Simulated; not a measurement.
GaCuSe2, pressure series

Base system: GaCuSe2 in the chalcopyrite structure (space group I-42d, No. 122; a = 5.5700 Å, c = 11.0748 Å).

Cell and atoms are relaxed at each pressure.

Level of theory: PBEsol, scalar-relativistic without spin-orbit coupling.

| pressure (GPa) | volume per atom (Å³/atom) |
|---|---|
| 0 | 21.475 |
| 0.9 | 21.209 |
| 2.1 | 20.885 |
| 4.5 | ? |
| 9 | 19.432 |
| 15 | 18.515 |
| 22.5 | 17.622 |
| 30 | 16.908 |

Problem. Fit the third-order Birch–Murnaghan form P(V) = (3B₀/2)[(V₀/V)^(7/3) − (V₀/V)^(5/3)]·[1 + (3/4)(B₀′ − 4)((V₀/V)^(2/3) − 1)] (squares taken in P) to the rows shown and predict the withheld row.

Solution. Least squares on the printed values gives V₀ = 21.471 Å³/atom, B₀ = 71.4 GPa, B₀′ = 4.7; this predicts 20.315 Å³/atom, and the run gives 20.313 Å³/atom, 0.002 lower.

Load acts through the strain it causes; cell and atoms are relaxed under it. Stability against distortions was not tested. Competing high-pressure phases were not computed. The final runs are not spin-polarised.
